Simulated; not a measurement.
The reference is LiTaO3 (space group R3c, No. 161).

```xyz
10
Lattice="2.5683 1.4828 4.6003 -2.5683 1.4828 4.6003 0.0000 -2.9656 4.6003" Properties=species:S:1:pos:R:3 pbc="T T T"
Li     0.0000     0.0000     9.7272
Li     0.0000     0.0000     2.8268
Ta     0.0000     0.0000    13.6334
Ta     0.0000     0.0000     6.7329
O     -0.6404     1.4369     8.0829
O      1.5646    -0.1638     8.0829
O     -0.9242    -1.2731     8.0829
O      1.0037     1.3190     5.7827
O      0.6404    -1.5287     5.7827
O     -1.6442     0.2097     5.7827
```

The values are results of r2SCAN/PAW, no spin-orbit coupling, not measurements.

For the base:

The c/a ratio is 2.687 and the lattice parameter a is 5.137 Å.

The change: cell and atoms relaxed at a pressure of 10 GPa.

Question: Predict the new c/a ratio.

Answer: The c/a ratio increases by 0.023, from 2.687 to 2.710.

Question: Predict the new lattice parameter a.

Answer: The lattice parameter a shrinks by 0.1245 Å (5.137 Å → 5.012 Å).

Load acts through the strain it causes; cell and atoms are relaxed under it. No phonon test of stability was made. Competing high-pressure phases were not computed.
